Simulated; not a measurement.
A computed series for Pd: response to strain

Consider Pd in the fcc (Cu type) structure (space group Fm-3m, No. 225).

```
Pd
1.0
    0.00000     1.97138     1.97138
    1.97138     0.00000     1.97138
    1.97138     1.97138     0.00000
Pd
1
Cartesian
  0.00000   0.00000   0.00000
```

Cartesian axes are those of the cell as printed.

Strains are applied to the cell and any free atomic positions relax; under biaxial strain the out-of-plane vector relaxes too.

Calculations: PBE/PAW, spin-orbit coupling left out.

Candidates:
(a) biaxial strain −0.52 %, plane normal [001], relaxed out of plane
(b) isotropic strain −2.55 %
(c) isotropic strain +3.16 %

Notes on the quantities. energy relative to the base: free energy F.

Problem. Order them by energy relative to the base, highest first.

Solution. (c) isotropic strain +3.16 % (+63 meV/atom), (b) isotropic strain −2.55 % (+53 meV/atom), (a) biaxial strain −0.52 %, plane normal [001], relaxed out of plane (+0.3 meV/atom)

Without a gap, meshes like the base's 20×20×20 leave anisotropic stresses uncertain by several tenths of a GPa, and small strain energies with them. No phonon test of stability was made. All final runs are without spin polarisation. Pd lies near a magnetic instability that expansion can trigger; it was not tested.
